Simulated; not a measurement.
Surface: Si(111) 1x1 surface, 6 top atoms, 3 bilayers, bottom bilayer H-capped and fixed, every top atom capped by H; cell 11.5 x 6.6 Å; one H replaced by OH; about 7 Å thick over the host's atoms, 18 atoms held. These are PBE-D3(BJ) (plane waves to 420 eV, PAW) values and carry that method's errors. k mesh 1 x 2 x 1. The slab states were run without spin polarisation. Slab thickness, cell and mesh are as stated and are not converged limits. Energies are static: no zero-point or thermal part.

Step: TMA exchanges a ligand with a surface O-H group and alkane forms. Start, atoms near the reaction:

```csv
atom,x (Å),y (Å),z (Å)
Si(17),5.745,3.369,9.464
Si(18),5.751,1.118,8.794
H(30),3.812,6.574,10.998
H(45),7.664,6.572,11.015
O(47),5.679,3.536,11.179
H(48),5.493,4.454,11.462
Al(a0),5.983,2.851,13.117
C(a1),7.746,1.950,13.070
H(a2),8.464,2.458,13.733
H(a3),7.691,0.900,13.393
H(a4),8.200,1.954,12.068
C(a5),4.350,1.779,13.408
H(a6),4.292,1.425,14.450
H(a7),3.429,2.350,13.212
H(a8),4.319,0.877,12.779
C(a9),5.961,4.733,13.773
H(a10),5.995,4.739,14.875
H(a11),6.833,5.320,13.442
H(a12),5.058,5.314,13.517
```

An image on its path:

```
atom    x (Å)  y (Å)   z (Å)
------  -----  -----  ------
Si(17)  5.748  3.281   9.499
Si(18)  5.750  1.096   8.692
H(30)   3.848  6.645  10.989
H(45)   7.648  6.645  10.991
O(47)   5.741  3.102  11.123
H(48)   5.808  4.543  12.310
Al(a0)  5.753  2.609  12.793
C(a1)   7.480  2.007  13.485
H(a2)   8.326  2.596  13.106
H(a3)   7.561  1.946  14.579
H(a4)   7.622  0.984  13.098
C(a5)   4.012  2.059  13.491
H(a6)   3.953  1.938  14.582
H(a7)   3.197  2.724  13.172
H(a8)   3.790  1.075  13.047
C(a9)   5.843  5.106  13.270
H(a10)  5.535  4.597  14.196
H(a11)  6.859  5.484  13.389
H(a12)  5.123  5.907  13.092
```

Question: Which atoms feel the largest forces, and does the image come before the top or after it?

Answer: 
| atom | Fx | Fy | Fz (eV/Å) |
|---|---|---|---|
| H(48) | 0.03 | 0.25 | 0.41 |
| Al(a0) | -0.01 | -0.20 | -0.21 |
| H(a12) | 0.00 | 0.22 | 0.15 |
The image lies after the top, -1.02 eV over the start.

Here TMA is trimethylaluminium monomer, Al(CH3)3.
